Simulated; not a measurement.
HfO2 with two functionals, strain tensor (xx, yy, zz, yz, xz, xy) = (−1.07, −0.86, +1.72, +0.22, −1.12, −1.78) %

Consider HfO$_{2}$ in the fluorite structure (space group Fm-3m, No. 225; a = 5.098 Å). Axes: x, y, z lie along the cube axes.

(Cell as relaxed with PBE.)

Levels (PAW, earlier PAW set): PBE (420 eV, no spin-orbit coupling); r2SCAN (500 eV, without spin-orbit coupling).

Each level relaxes its own structure.

```csv
base,PBE,r2SCAN
volume per atom,11.04 Å³,10.79 Å³
lattice parameter a,5.098 Å,5.059 Å
band gap,3.75 eV,4.30 eV
```

One thing is altered: strain tensor (xx, yy, zz, yz, xz, xy) = (−1.07, −0.86, +1.72, +0.22, −1.12, −1.78) %; the atoms relax in the strained cell.

| quantity | PBE | r2SCAN |
|---|---|---|
| stress (xx, yy, zz, yz, xz, xy; compression positive) | (5.37, 4.41, -7.26, -0.24, 1.43, 2.31) GPa | ? |
| energy relative to the base (free energy F) | +12 meV/atom | ? |
| largest internal atomic displacement | 0.016 Å | ? |

Task: Given the PBE results, estimate those of r2SCAN.

Result: 
- stress (xx, yy, zz, yz, xz, xy; compression positive), r2SCAN: (5.86, 4.82, -7.92, -0.28, 1.64, 2.63) GPa
- energy relative to the base (free energy F), r2SCAN: +13 meV/atom
- largest internal atomic displacement, r2SCAN: 0.016 Å

PBE's energy relative to the base lies 1.0 meV/atom below r2SCAN's; the two agree on the largest internal atomic displacement. Neither level is exact; r2SCAN is the comparison here, not a measurement.

With Hf present, leaving out spin-orbit coupling can change the band edges. Whether these cells are dynamically stable was not tested. This is not the structure that HfO2 has at room temperature and ambient pressure.
